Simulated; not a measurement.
Base system: SnS in the rock salt structure (space group Fm-3m, No. 225; a = 5.7437 Å).

Structures relaxed with PBEsol, no spin-orbit coupling.

Base:

Simulated powder pattern, Cu Kα1, λ = 1.54056 Å (kinematic, ideal powder, no thermal factors, no anomalous dispersion; the 8 strongest lines at most, above 2 %, up to 2θ = 90°):

```
2θ (°)  I/Imax (%)    hkl
------  ----------  -----
26.86           60  (111)
31.12          100  (200)
44.58           71  (220)
52.82           29  (311)
55.36           24  (222)
71.54           12  (331)
73.70           31  (420)
82.14           23  (422)
```

Perturbation: full substitution S → Se, then cell and atoms are relaxed.

Predict the new powder pattern.


Simulated powder pattern, Cu Kα1, λ = 1.54056 Å (kinematic, ideal powder, no thermal factors, no anomalous dispersion; the 8 strongest lines at most, above 2 %, up to 2θ = 90°):

```json
[
 {"2θ (°)": "25.92", "I/Imax (%)": "7.4", "hkl": "(111)"},
 {"2θ (°)": "30.01", "I/Imax (%)": "100", "hkl": "(200)"},
 {"2θ (°)": "42.96", "I/Imax (%)": "74", "hkl": "(220)"},
 {"2θ (°)": "50.86", "I/Imax (%)": "3.5", "hkl": "(311)"},
 {"2θ (°)": "53.29", "I/Imax (%)": "26", "hkl": "(222)"},
 {"2θ (°)": "62.38", "I/Imax (%)": "12", "hkl": "(400)"},
 {"2θ (°)": "70.76", "I/Imax (%)": "33", "hkl": "(420)"},
 {"2θ (°)": "78.73", "I/Imax (%)": "24", "hkl": "(422)"}
]
```

The indices refer to each structure's own conventional cell; one index is shown for lines that coincide.

Whether these cells are dynamically stable was not tested.
